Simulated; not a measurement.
**What Re on a B site, symmetric start does to BP**

Take a 24-atom supercell of BP in the zinc blende structure (space group F-43m, No. 216; a = 4.520 Å) at its relaxed geometry as the base.

Perturbation: a neutral Re on a B site, symmetric start, atoms relaxed at fixed cell.

Method: PBEsol/PAW, no spin-orbit coupling. k-mesh 5×3×5 (Γ-centred); smearing 0.01 eV (Fermi–Dirac).

| quantity | base | changed | shift |
|---|---|---|---|
| pressure | 0.0 GPa | 9.2 GPa | +9.2 GPa |
| gap of the supercell | 1.21 eV | 0.30 eV | -0.905 eV |
| total moment of the cell | – | 0.0 μB | – |
| energy gained by relaxation | – | 3.91 eV | – |
| largest displacement of a host atom from its site in the perfect cell | – | 0.25 Å | – |
| mean distance from the defect site to its nearest host atoms | 1.96 Å | 2.17 Å | +0.21 Å |

BP itself is non-magnetic; the defect's spin state is the one reached from the starting moments, and another could lie lower. The cell is small, so the values are those of an ordered compound at a high defect concentration; dilute-limit values will differ. The defect started on the symmetric site and kept its symmetry, so it may sit on a saddle. Spin-orbit coupling, missing from the scalar runs, can matter with Re. Seeded moments were not kept for Re on a B site. The defect cell is spin-polarised and ends with 0.0 μB.
